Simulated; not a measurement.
The reference is SnSe in the GeS type structure (space group Pnma, No. 62; a = 11.4923 Å, b = 4.1690 Å, c = 4.3846 Å; layered, stacked along the Cartesian x axis).

Structures relaxed with Kohn–Sham DFT with the PBE-D3(BJ) functional, run with PAW and 420 eV plane waves, without spin-orbit coupling, earlier PAW set.

Base:

Simulated powder pattern, Cu Kα1, λ = 1.54056 Å (kinematic, ideal powder, no thermal factors, no anomalous dispersion; the 10 strongest lines at most, above 2 %, up to 2θ = 90°):

```csv
2θ (°),I/Imax (%),hkl
25.53,15,(201)
29.54,20,(011)
30.57,100,(111)
31.10,52,(400)
37.90,43,(311)
41.92,11,(102)
43.37,23,(020)
43.43,13,(411)
49.81,26,(511)
54.33,21,(420)
```

Perturbation: full substitution Sn → C, then cell and atoms are relaxed.

Task: Where do the lines fall after the change?

Result: 
Simulated powder pattern, Cu Kα1, λ = 1.54056 Å (kinematic, ideal powder, no thermal factors, no anomalous dispersion; the 10 strongest lines at most, above 2 %, up to 2θ = 90°):

```csv
2θ (°),I/Imax (%),hkl
18.07,20,(200)
29.18,100,(201)
34.78,57,(210)
36.60,31,(400)
37.54,53,(011)
38.68,20,(111)
53.43,30,(411)
59.28,19,(212)
63.31,11,(312)
69.18,16,(221)
```

The indices refer to each structure's own conventional cell; one index is shown for lines that coincide.

Stability against distortions was not tested. As relaxed here, CSe is a hypothetical phase, not in the database extracts checked. CSe changed shape or symmetry markedly on relaxing and may have left the parent's structure type. The program warned that a D3 coordination switch lies within reach, so dispersion energies are less smooth here.
